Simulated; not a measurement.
Registries of PtSe2 on SnS2 (SnS2 octahedral (1T); PtSe2 octahedral (1T); layers strained to one cell); energies are over the lowest registry tried, which need not be among these:

A. parallel, no shift; facing atoms over hollows or bridges
B. parallel, shifted by (2/3,1/3); facing Se atop S
C. antiparallel, no shift; facing Se atop S
D. antiparallel, shifted by (2/3,1/3); facing atoms over hollows or bridges

Levels used, each named beside its values: PBE+D3(BJ) (plane waves to 420 eV, PAW); PBE (plane waves to 420 eV, PAW); r2SCAN (plane waves to 500 eV, PAW). Geometries and values that name no level are of the first. Scalar-relativistic, without spin–orbit coupling. A dipole correction is on.

Task: Order them by energy over the lowest registry, lowest first.

Result: A (0.0 meV/Å²), D (1.9 meV/Å²), C (9.8 meV/Å²), B (10.2 meV/Å²)
